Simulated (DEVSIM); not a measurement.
Device: TiN/SiO2/p-Si capacitor, at 250 K.

| layer (left to right) | material | thickness (nm) | Na (cm⁻³) |
|---|---|---|---|
| 1 | SiO2 | 6.10 | - |
| 2 | Si | 1700 | 1.2e17 |

Metal gate on the left, work function 4.7 eV. Fixed charge at the semiconductor interface 0 cm⁻² (in units of +e); no interface traps.

Constants are typed, rounded textbook-type inputs, not results; the design itself was drawn at random and stands for no fabricated device. Values at 300 K; Nc and Nv go as T^1.5, mobilities as T to minus their exponent, the gap by Varshni's rule with the affinity fixed.

| parameter | SiO2 | Si |
|---|---|---|
| gap (eV) | 9 | 1.124 |
| affinity (eV) | 0.9 | 4.05 |
| permittivity | 3.9 | 11.7 |
| Nc (cm⁻³) | - | 2.86e19 |
| Nv (cm⁻³) | - | 3.1e19 |
| Varshni α (eV/K) | - | 0.000473 |
| Varshni β (K) | - | 636 |

DEVSIM, 1D Poisson equation in equilibrium, Boltzmann statistics, complete ionisation; no quantum confinement or tunnelling. Metal contacts follow the ideal Schottky-Mott rule: no Fermi-level pinning, no interface dipoles.

The SiO2 thickness was swept, all else fixed.

```tsv
SiO2 thickness (μm)	threshold voltage (band bending 2φF) (V)	minimum of the low-frequency capacitance (μF/cm²)	capacitance of the dielectric stack (μF/cm²)
0.0024	0.67	0.107	1.44
0.0034	0.72	0.102	1.02
0.0043	0.77	0.101	0.803
0.0052	0.82	0.0970	0.664
0.0061	0.87	0.0960	0.566
0.0073	0.94	0.0917	0.473
```

From the first row to the last the threshold voltage (band bending 2φF) goes from 0.67 to 0.94. From the first row to the last the minimum of the low-frequency capacitance goes from 0.107 to 0.0917.
